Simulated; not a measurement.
The parent structure is non-magnetic Ce in the fcc (Cu type) structure (space group Fm-3m, No. 225; a = 4.664 Å). This is the collapsed, α-like state, not the larger-volume γ phase found at room temperature and ambient pressure.

Level of theory: Kohn–Sham DFT with the r2SCAN functional, run with PAW and 500 eV plane waves, without spin-orbit coupling.

Before the change:

The band gap is zero and the lattice parameter a is 4.664 Å.

Now apply this change: a hydrostatic pressure of 0.3 GPa.

What happens to the lattice parameter a?

The lattice parameter a shrinks by 0.010 Å, from 4.664 Å to 4.654 Å.

The 4f electrons are in the valence with no U and their state was not checked, so volumes and moments can be off. Load acts through the strain it causes; cell and atoms are relaxed under it. Whether these cells are dynamically stable was not tested. Starting moments died away, wholly or in part, for the base; another magnetic solution may exist. All final runs are without spin polarisation.
